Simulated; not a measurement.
Band offset of SrZrO3/SrHfO3 (001) on KTaO3 by the potential line-up, from a (001) superlattice of 4 unit cells of SrZrO3 and 4 of SrHfO3 (both in the cubic perovskite type), in-plane lattice that of KTaO3; the cell holds Sr8O24Zr4Hf4 (SrZrO3 and SrHfO3 held in this type, which need not be the stable form; untilted and non-polar, as the cell's symmetry holds it, where a distortion can lie lower). Offsets are the edge of SrHfO3 less that of SrZrO3.

Levels used, each named beside its values: PBE (plane waves to 420 eV, PAW); HSE06 (plane waves to 420 eV, PAW). Geometries and values that name no level are of the first. Scalar-relativistic, without spin–orbit coupling; PBE gaps are too small against experiment. Its k-point mesh 6×6×1, Fermi–Dirac width 0.01 eV. HSE06 ran on meshes of its own (4×4×1, 5×5×5); its edges and gaps are taken over the mesh and over extra points off it, mostly where PBE has its edges.

```csv
quantity (eV),SrZrO3,SrHfO3
valence edge over the bulk's mean potential (HSE06),4.901,4.463
conduction edge over the same (HSE06),9.731,9.745
```

In the superlattice the mean electrostatic potential energy in SrHfO3 lies +0.366 eV against that in SrZrO3 (PBE).

Task: Work out the offsets and the type of alignment.

Result (HSE06 band edges with the PBE line-up): Valence: 4.463 − (4.901) + (+0.366) = -0.072 eV. Conduction: 9.745 − (9.731) + (+0.366) = +0.380 eV. The junction is type I (straddling), though the valence edges lie so close that the type is a near thing with a line-up from another level.
